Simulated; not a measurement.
For TaTe (model structure, Cmcm, No. 63, 4 atoms in the cell), LDA (plane waves, PAW) gives:

* **bulk modulus B0**: 125 GPa
* **cohesive energy**: 6.40 eV/atom

Problem. What does PBE (plane waves, PAW) give for the same quantities?

Solution. 
- bulk modulus: 105 GPa (shrinks by 16 %)
- cohesive energy: 5.17 eV/atom (decreases by 1.23 eV/atom)

Changes are worked out from the printed values.

Unless a cell is named, each level is at its own relaxed cell (LDA 20.57, PBE 21.88 Å³/atom).

Levels without +SOC leave out spin–orbit coupling, which shifts energies and cells of such heavy elements.

Caveats: the bulk modulus is −V dP/dV from two relaxed cells at ±2 % in volume (LDA, PBE). The program's density-functional and Hartree–Fock values are scalar-relativistic unless marked +SOC, with PAW data made under PBE.

A model structure was made by putting elements into a prototype or built by hand; it is no filed structure, need not be a known phase, and can be a saddle point held by its symmetry.
